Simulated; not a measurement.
**MoSe2 (R3m, No. 160, 3 atoms in the cell; start mp-7581; a measured phase of this formula has another space group): band gap by level of theory**

No measured value is used here.

```csv
level (code),value (eV),cell (Å³/atom)
LDA,___,19.38
PBEsol,0.92,20.30
PBEsol+SOC,0.69 (indirect),19.69
```

**Question.** Some entries are withheld; supply them.

**Answer.** 
- LDA, value (eV): 0.74

Computed values are for a static lattice. Levels without +SOC have no spin–orbit coupling; where heavier elements are present it shifts gaps, mostly down, and can invert bands. The crystal itself was run without spin with LDA, PBEsol; a magnetic state was not tried in these runs. Values are at the level's own equilibrium cell; PBEsol+SOC at the PBE-D3(BJ) cell, so its difference from the PBEsol row mixes the change of cell with spin–orbit coupling and is not the spin–orbit shift alone. The program's density-functional and Hartree–Fock values are scalar-relativistic unless marked +SOC, with PAW data made under PBE.

A start named mp-… is a Materials Project structure, which need not be a measured phase.
